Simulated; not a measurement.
Total energies of slabs of the (111) face of fluorite (13.146 Å² a face), relaxed in the 1x1 cell at growing thickness on one mesh; they count from the potentials' own zero. For a series of one composition E(N) = N·e + 2γA once the faces are apart.

The numbers are results of PBE (plane waves to 420 eV, PAW), not measurements.

```json
[
 {"slab": "6 atoms", "atoms N": "6", "E (eV)": "-6879.015"},
 {"slab": "9 atoms", "atoms N": "9", "E (eV)": "-10318.823"},
 {"slab": "12 atoms", "atoms N": "12", "E (eV)": "-13758.634"},
 {"slab": "15 atoms", "atoms N": "15", "E (eV)": "-17198.445"},
 {"slab": "18 atoms", "atoms N": "18", "E (eV)": "?"},
 {"slab": "24 atoms", "atoms N": "24", "E (eV)": "-27517.877"},
 {"slab": "30 atoms", "atoms N": "30", "E (eV)": "-34397.499"},
 {"slab": "42 atoms", "atoms N": "42", "E (eV)": "-48156.743"}
]
```

Task: Fit a straight line y = a·x + b by least squares to the 7 complete rows (x: atoms N; y: E (eV)).

Result: the means are x̄ = 19.7142857 and ȳ = -22603.86229; Σ(x − x̄)² = 1005.4 and Σ(x − x̄)(y − ȳ) = -1152828.01, so a = -1146.60359 and b = ȳ − a·x̄ = 0.6085. The largest residual is 0.0019. The slope is the bulk energy an atom on this mesh, and γ = b/2A = 0.37 J/m² (1 eV/Å² = 16.02 J/m²); the thickest slab against a separate bulk run gives 0.37 J/m².

Task: What does the line predict for the withheld row, 18 atoms, and what did the calculation give?

Result: the line gives -20638.256; the calculation gave -20638.256, a miss of 0.000, of the size of the fitted rows' scatter and rounding.
